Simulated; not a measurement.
Data:

```yaml
crystal:
  lattice:
    - [2.85750, 0.00000, 0.00000]
    - [1.42875, 2.47467, 0.00000]
    - [1.42875, -0.82489, 2.30612]
  atoms:
    - { symbol: Li, position: [0.00000, 0.00000, 0.00000] }
    - { symbol: F, position: [0.00000, 0.50000, 0.50000] }
```

No spin polarisation.

All numbers come from an electronic-structure code, PBEsol, PAW, cutoff 420 eV, spin-orbit coupling left out. Settings: 14×14×14 k-points, 0.05 eV Fermi–Dirac smearing.

**Question.** What is the computed band gap?

**Answer.** 8.89 eV.

**Question.** What electron mass does the calculation give?

**Answer.** 0.88 mₑ (at Γ).

The cells carry an imposed strain or load. Effective masses come from finite differences of ±0.01 Å⁻¹. No phonon test of stability was made. The cell was made from LiF in the rock salt structure (space group Fm-3m, No. 225) by this change: biaxial strain +0.83 %, plane normal [111], relaxed out of plane.
